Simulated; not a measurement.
Start of a relaxation of ZrS2 on CaF2-ML (ZrS2 octahedral (1T); facing atoms over hollows or bridges; CaF2-ML a predicted or substrate-bound sheet, here free; layers strained to one cell):

```yaml
crystal:
  lattice:
    - [3.59184, 0.00000, 0.00000]
    - [-1.79592, 3.11062, 0.00000]
    - [0.00000, 0.00000, 25.90000]
  atoms:
    - { symbol: F, position: [0.66667, 0.33333, 0.34749] }
    - { symbol: Ca, position: [0.00000, 0.00000, 0.38417] }
    - { symbol: F, position: [0.33333, 0.66667, 0.42085] }
    - { symbol: S, position: [0.00000, 0.00000, 0.54054] }
    - { symbol: Zr, position: [0.66667, 0.33333, 0.59653] }
    - { symbol: S, position: [0.33333, 0.66667, 0.65251] }
```

Level of theory: PBE+D3(BJ) (plane waves to 420 eV, PAW). Spin–orbit coupling is left out. Its k-point mesh 9×9×1, Fermi–Dirac width 0.01 eV. A dipole correction is on.

Held fixed: the whole cell; free forces relaxed under 0.012 eV/Å.

### Question
What does it relax into, and how much energy is released?

### Answer
The energy falls by 0.042 eV, and the end has space group P3m1, which the start had and the run cannot lower; the largest move of an atom within the cell is 0.250 Å (S4).

```yaml
crystal:
  lattice:
    - [3.59184, 0.00000, 0.00000]
    - [-1.79592, 3.11062, 0.00000]
    - [0.00000, 0.00000, 25.90000]
  atoms:
    - { symbol: F, position: [0.66667, 0.33333, 0.35562] }
    - { symbol: Ca, position: [0.00000, 0.00000, 0.39278] }
    - { symbol: F, position: [0.33333, 0.66667, 0.42938] }
    - { symbol: S, position: [0.00000, 0.00000, 0.53089] }
    - { symbol: Zr, position: [0.66667, 0.33333, 0.58806] }
    - { symbol: S, position: [0.33333, 0.66667, 0.64535] }
```
